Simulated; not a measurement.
ScCl₃ (R-3, No. 148), treated with PBE-D4 (PAW).

Numerical settings: plane-wave cutoff 500 eV, scalar-relativistic PAW data made under PBE.

Computed at the level's own relaxed cell.

### Question
Predict the volume per atom, lattice parameter a and c axis length.

### Answer

- volume per atom = 25.94 Å³/atom
- lattice parameter a = 6.361 Å
- c axis length = 17.769 Å

Static lattice: no zero-point or thermal effects.

Cost on a shared machine: about 90 core-seconds (a rough figure).
